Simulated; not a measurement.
Functionals compared on H on the 1x1 (101) surface of tetragonal ZrO2 (a metastable polymorph) (cut with top plane O), one in a 2x1 cell, started at the site 'top O', in the program (plane waves, PAW). The structure was relaxed with PBE; the other rows are single points on it, each with its references at the same level. Cutoff 420 eV (500 eV for r2SCAN). The points keep PBE's geometry, so the relaxation of a polaron and the settling of charge on one site are left out.

Slab: 37 atoms, 7.6 Å thick at the start under the adsorbate (thin: gaps and levels are the slab's own); k 3x3x1, smearing 0.01 eV, dipole-corrected; 16 atoms held, the rest relaxed; start symmetry kept, larger cells not searched; spin-polarised, ending with about 1.0 μB a cell; orders that need a larger cell were not tried, no spin-orbit, no U, no dispersion correction. These notes are the PBE run's. r2SCAN: The program's check for a lower electronic state was not made. Adsorption energies are against ½ H2(g). A negative adsorption energy means that the adsorbate is more stable on the surface than in its reference.

| functional | adsorption energy (eV) | magnetic moment of the cell (μB) |
|---|---|---|
| PBE | 0.94 | 1.00 |
| RPBE | 1.04 | 1.00 |
| r2SCAN | … | 1.00 |

Q: What belongs in the gaps?

A: 
- r2SCAN, adsorption energy (eV): 1.05

The program is a first-principles code.
